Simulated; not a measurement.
**Several settings converged on CsICl2 (R-3m, 4 atoms in the cell)**

```xyz
4
Lattice="3.1996 1.8473 4.1666 -3.1996 1.8473 4.1666 0.0000 -3.6946 4.1666" Properties=species:S:1:pos:R:3 pbc="T T T"
Cs     0.0000     0.0000     0.0000
I      0.0000     0.0000     6.2499
Cl     0.0000     0.0000     8.8193
Cl     0.0000     0.0000     3.6805
```

Base method: LDA (PW92), default PAW files made with PBE (plane waves).

Base settings: basis.ecutwfc = 420 eV; kpoints.mp_grid.grid = 5 5 5; hamiltonian.xc = lda; hamiltonian.pseudopotentials = {kind: paw} (the program's default PAW files); scf.occupations.method = fixed.

The count of work is k-points × plane waves × bands × iterations; it is no time. Core times come from one kind of shared machine, to one figure; runs under 30 s give none.

**Zone-centre phonons against the cutoff**

In this ladder: phonons.method = dfpt; phonons.dielectric = true; phonons.rigid_motions = translations.

The mesh stays at the base's, so the ladder's end is converged at best in this setting alone.

Frequencies are those of the unrelaxed cell, without the LO-TO term of polar crystals.

Only quantities that move along the ladder and can be compared are tabulated.

```csv
basis.ecutwfc,highest zone-centre frequency (cm⁻¹),lowest optical frequency (cm⁻¹),core time / last (rough)
210 eV,233.5,39.2,0.4
295 eV,245.8,25.3,0.4
420 eV,245.1,24.9,0.6
630 eV,245.1,24.9,1
```

Coarsest basis.ecutwfc that holds the highest zone-centre frequency within 10 cm⁻¹ of the last step, with all finer ones: 295 eV, at about 0.4 of the last step's time; the step before is off by 12 cm⁻¹.

Coarsest basis.ecutwfc that holds the lowest optical frequency within 2 cm⁻¹ of the last step, with all finer ones: 295 eV, at about 0.4 of the last step's time; the step before is off by 14 cm⁻¹.

**Zone-centre phonons against the mesh**

In this ladder: phonons.method = dfpt; phonons.dielectric = true; phonons.rigid_motions = translations.

Frequencies are those of the unrelaxed cell, without the LO-TO term of polar crystals.

Only quantities that move along the ladder and can be compared are tabulated.

```tsv
kpoints.mp_grid.grid	lowest optical frequency (cm⁻¹)	core time / last (rough)
2 2 2	27.9	0.06
4 4 4	24.9	0.1
6 6 6	24.9	0.3
8 8 8	24.9	1
```

Coarsest kpoints.mp_grid.grid that holds the lowest optical frequency within 1 cm⁻¹ of the last step, with all finer ones: 4 4 4, at about 0.1 of the last step's time; the step before is off by 3.0 cm⁻¹.

**The size of a vacancy's supercell**

On CsICl2 (R-3m, 4 atoms in the cell), and larger cells.

In this ladder: scf.occupations.method = fermi_dirac; scf.occupations.width = 0.05 eV.

Steps: 1 x 1 x 1 supercell, one Cl atom taken out, nothing relaxed; 2 x 2 x 1 supercell, one Cl atom taken out, nothing relaxed; and so on, with the mesh thinned in proportion. Each cell with the vacancy is neutral and holds an odd number of electrons, but no starting moments were set, so a spin-polarised state may lie lower.

Only quantities that move along the ladder and can be compared are tabulated.

| atoms | energy of the cell with the vacancy less the whole one (holds the removed atom on the program's zero: only its change counts) (eV) | count of work / last |
|---|---|---|
| 4 | 1045.974 | 0.043 |
| 16 | 1046.041 | 0.67 |
| 32 | 1046.066 | 1.0 |

Smallest size that holds the energy of the cell with the vacancy less the whole one (holds the removed atom on the program's zero: only its change counts) within 0.05 eV: not settled: the last two steps still differ by 0.025 eV, over half the tolerance, so the ladder does not show it.

On the base run: the starting cell comes from a database of computed structures (which also holds hypothetical and non-ambient phases and stackings), without a prior relaxation at this level. Its lattice was rescaled by up to half a per cent.

Keys are those of the program.
